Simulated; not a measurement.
Band offset of ZnS/ZnSe (110) on ZnSe by the potential line-up, from a (110) superlattice of 7 layers of ZnS and 7 of ZnSe (both in the zinc blende type), in-plane lattice that of ZnSe; the cell holds Zn14S7Se7. The bulk edges of ZnS are those of a crystal stretched in plane to the lattice of ZnSe and relaxed along the normal, which narrows its gap; ZnSe is unstrained. Offsets are the edge of ZnSe less that of ZnS.

Values marked by level come from PBE (plane waves to 420 eV, PAW); HSE06 (plane waves to 420 eV, PAW). Geometries and values that name no level are of the first. Spin–orbit coupling is left out; PBE gaps are too small against experiment. Its k-point mesh 6×4×1, Fermi–Dirac width 0.01 eV. HSE06 ran on meshes of its own (5×4×5); its edges and gaps are taken over the mesh and over extra points off it, mostly where PBE has its edges.

```csv
quantity (eV),ZnS,ZnSe
valence edge over the bulk's mean potential (HSE06),1.103,0.737
conduction edge over the same (HSE06),3.632,2.991
```

In the superlattice the mean electrostatic potential energy in ZnSe lies +0.716 eV against that in ZnS (PBE).

Problem. Work out the offsets and the type of alignment.

Solution. Valence: 0.737 − (1.103) + (+0.716) = +0.35 eV. Conduction: 2.991 − (3.632) + (+0.716) = +0.08 eV. The junction is type II (staggered).
